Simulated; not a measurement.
# fcc Pt (1 1 1) on 3C silicon carbide (1 1 1) (film strained to the substrate, faces as cut)

A periodic stack without vacuum, fcc Pt (1 1 1) on 3C silicon carbide (1 1 1) (film strained to the substrate, faces as cut): substrate slab C18Si18, film Pt16, surface cells [[1, -2], [1, 1]] and [[0, 2], [-2, 0]], film strained by -4.5 and -4.5 %, faces C/Si and Pt/Pt as cut (like faces can put a slab off its formula).

The start was prepared with a machine-learned potential, and the result is one local minimum, with the in-plane cell held and forces under 0.04 eV/Å; the film can end far from its bulk form.

All values below come from PBE (plane waves to 420 eV, PAW). No spin–orbit coupling; the runs are not spin-polarised; PBE gaps are too small against experiment. Its k-point mesh 6×6×1, Fermi–Dirac width 0.05 eV.

| Item | Result |
|---|---|
| interface area | 24.9 Å² |
| period | 25.93 Å |
| gaps between the outermost planes at the two interfaces | 1.17 and 0.64 Å |
| Pt–Si contacts across the interfaces within 1.22 times the sum of covalent radii | 8, mean 2.47 Å |
| C–Pt contacts across the interfaces within 1.22 times the sum of covalent radii | 6, mean 1.94 Å |
| estimate of the barrier | withheld, since the two interfaces are unlike |

```
CELL_PARAMETERS angstrom
      5.36438     0.00000    -0.00171
     -2.68219     4.64568    -0.00996
      0.88589    -0.83436    25.92785
ATOMIC_POSITIONS crystal
  C  0.99527 0.52304 0.03811
  C  0.64742 0.83524 0.03836
  C  0.33503 0.18203 0.03778
  C  0.98713 0.86902 0.13434
  C  0.65635 0.19977 0.13435
  C  0.31753 0.52985 0.13449
  C  0.98000 0.21827 0.23233
  C  0.64678 0.55155 0.23188
  C  0.31343 0.88471 0.23177
  C  0.97370 0.57040 0.32962
  C  0.64022 0.90413 0.32953
  C  0.30644 0.23610 0.32953
  C  0.96471 0.92068 0.42738
  C  0.63313 0.25730 0.42735
  C  0.30268 0.58878 0.42657
  C  0.96124 0.27476 0.52255
  C  0.62678 0.60814 0.52839
  C  0.29390 0.93988 0.52252
  Si 0.98922 0.53341 0.11043
  Si 0.64997 0.85646 0.11053
  Si 0.32704 0.19514 0.11019
  Si 0.98181 0.88143 0.20771
  Si 0.64953 0.21361 0.20770
  Si 0.31384 0.54548 0.20774
  Si 0.97511 0.23230 0.30534
  Si 0.64177 0.56557 0.30528
  Si 0.30839 0.89874 0.30511
  Si 0.96853 0.58438 0.40286
  Si 0.63560 0.91854 0.40271
  Si 0.30137 0.24978 0.40271
  Si 0.95998 0.93503 0.50084
  Si 0.62812 0.27111 0.50078
  Si 0.29838 0.60271 0.49942
  Si 0.99823 0.37326 0.59328
  Si 0.67395 0.62070 0.60423
  Si 0.24588 0.86861 0.59321
  Pt 0.58781 0.18790 0.64947
  Pt 0.03103 0.07344 0.64927
  Pt 0.52343 0.64446 0.69184
  Pt 0.04072 0.64329 0.69953
  Pt 0.16974 0.45274 0.78318
  Pt 0.66667 0.45270 0.78097
  Pt 0.16816 0.95805 0.78645
  Pt 0.66909 0.95836 0.78228
  Pt 0.83509 0.81501 0.87983
  Pt 0.33314 0.81126 0.87799
  Pt 0.83158 0.30929 0.87659
  Pt 0.33112 0.31347 0.87697
  Pt 0.49050 0.16247 0.97032
  Pt 0.99032 0.17273 0.01302
  Pt 0.49045 0.66410 0.97132
  Pt 0.98876 0.66353 0.97132
```
